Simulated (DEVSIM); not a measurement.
Device: abrupt CdTe p-n junction, at 300 K.

| layer (left to right) | material | thickness (μm) | Nd (cm⁻³) | Na (cm⁻³) | τn (s) | τp (s) |
|---|---|---|---|---|---|---|
| 1 | CdTe | 56.0 | - | 1.1e17 | 5.6e-9 | 5.6e-9 |
| 2 | CdTe | 47.0 | 1.2e15 | - | 5.6e-9 | 5.6e-9 |

Left contact: ohmic. Right contact: ohmic. Voltage is applied to the left contact. Recombination: SRH at mid-gap, radiative. Mobility is constant in doping.

This is a model device: material constants are rounded textbook-type values typed into the input, and sizes, dopings and lifetimes were drawn at random. Values at 300 K.

```tsv
parameter	CdTe
gap (eV)	1.5
affinity (eV)	4.28
permittivity	10.2
Nc (cm⁻³)	8e17
Nv (cm⁻³)	1.8e19
μn (cm²/Vs)	1000
μp (cm²/Vs)	80
B (cm³/s)	1e-10
```

Simulated with DEVSIM: 1D drift-diffusion, Boltzmann statistics, complete ionisation; no tunnelling, impact ionisation, image-force lowering or self-heating.

Question: Tabulate band edges, carrier densities and field at -20.0 V on the left contact.

Answer: Energies count from the Fermi level of the right contact; mesh points crowd at the junctions.

```json
[
 {"x (μm)": "0.000", "Ec (eV)": "21.368", "Ev (eV)": "19.868", "n (cm⁻³)": "< 1e2", "p (cm⁻³)": "1.1e17", "field (V/cm)": "≈ 0"},
 {"x (μm)": "0.05764", "Ec (eV)": "21.368", "Ev (eV)": "19.868", "n (cm⁻³)": "< 1e2", "p (cm⁻³)": "1.1e17", "field (V/cm)": "≈ 0"},
 {"x (μm)": "0.2536", "Ec (eV)": "21.368", "Ev (eV)": "19.868", "n (cm⁻³)": "< 1e2", "p (cm⁻³)": "1.1e17", "field (V/cm)": "≈ 0"},
 {"x (μm)": "0.8819", "Ec (eV)": "21.368", "Ev (eV)": "19.868", "n (cm⁻³)": "< 1e2", "p (cm⁻³)": "1.1e17", "field (V/cm)": "≈ 0"},
 {"x (μm)": "4.606", "Ec (eV)": "21.368", "Ev (eV)": "19.868", "n (cm⁻³)": "< 1e2", "p (cm⁻³)": "1.1e17", "field (V/cm)": "≈ 0"},
 {"x (μm)": "15.72", "Ec (eV)": "21.368", "Ev (eV)": "19.868", "n (cm⁻³)": "< 1e2", "p (cm⁻³)": "1.1e17", "field (V/cm)": "≈ 0"},
 {"x (μm)": "40.82", "Ec (eV)": "21.368", "Ev (eV)": "19.868", "n (cm⁻³)": "< 1e2", "p (cm⁻³)": "1.1e17", "field (V/cm)": "≈ 0"},
 {"x (μm)": "53.05", "Ec (eV)": "21.368", "Ev (eV)": "19.868", "n (cm⁻³)": "< 1e2", "p (cm⁻³)": "1.1e17", "field (V/cm)": "≈ 0"},
 {"x (μm)": "55.11", "Ec (eV)": "21.368", "Ev (eV)": "19.868", "n (cm⁻³)": "< 1e2", "p (cm⁻³)": "1.1e17", "field (V/cm)": "≈ 0"},
 {"x (μm)": "55.76", "Ec (eV)": "21.368", "Ev (eV)": "19.868", "n (cm⁻³)": "< 1e2", "p (cm⁻³)": "1.1e17", "field (V/cm)": "≈ 0"},
 {"x (μm)": "55.95", "Ec (eV)": "21.359", "Ev (eV)": "19.859", "n (cm⁻³)": "< 1e2", "p (cm⁻³)": "7.7e16", "field (V/cm)": "-7600"},
 {"x (μm)": "56.01", "Ec (eV)": "21.000", "Ev (eV)": "19.500", "n (cm⁻³)": "< 1e2", "p (cm⁻³)": "7.0e10", "field (V/cm)": "-94000"},
 {"x (μm)": "56.10", "Ec (eV)": "20.192", "Ev (eV)": "18.692", "n (cm⁻³)": "< 1e2", "p (cm⁻³)": "4200", "field (V/cm)": "-92000"},
 {"x (μm)": "56.39", "Ec (eV)": "17.567", "Ev (eV)": "16.067", "n (cm⁻³)": "< 1e2", "p (cm⁻³)": "4100", "field (V/cm)": "-86000"},
 {"x (μm)": "58.02", "Ec (eV)": "6.377", "Ev (eV)": "4.877", "n (cm⁻³)": "340", "p (cm⁻³)": "3600", "field (V/cm)": "-51000"},
 {"x (μm)": "62.93", "Ec (eV)": "0.168", "Ev (eV)": "-1.332", "n (cm⁻³)": "1.2e15", "p (cm⁻³)": "< 1e2", "field (V/cm)": "≈ 0"},
 {"x (μm)": "79.50", "Ec (eV)": "0.168", "Ev (eV)": "-1.332", "n (cm⁻³)": "1.2e15", "p (cm⁻³)": "< 1e2", "field (V/cm)": "≈ 0"},
 {"x (μm)": "96.10", "Ec (eV)": "0.168", "Ev (eV)": "-1.332", "n (cm⁻³)": "1.2e15", "p (cm⁻³)": "< 1e2", "field (V/cm)": "≈ 0"},
 {"x (μm)": "101.7", "Ec (eV)": "0.168", "Ev (eV)": "-1.332", "n (cm⁻³)": "1.2e15", "p (cm⁻³)": "< 1e2", "field (V/cm)": "≈ 0"},
 {"x (μm)": "102.6", "Ec (eV)": "0.168", "Ev (eV)": "-1.332", "n (cm⁻³)": "1.2e15", "p (cm⁻³)": "< 1e2", "field (V/cm)": "≈ 0"},
 {"x (μm)": "102.9", "Ec (eV)": "0.168", "Ev (eV)": "-1.332", "n (cm⁻³)": "1.2e15", "p (cm⁻³)": "< 1e2", "field (V/cm)": "≈ 0"},
 {"x (μm)": "103.0", "Ec (eV)": "0.168", "Ev (eV)": "-1.332", "n (cm⁻³)": "1.2e15", "p (cm⁻³)": "< 1e2", "field (V/cm)": "≈ 0"}
]
```
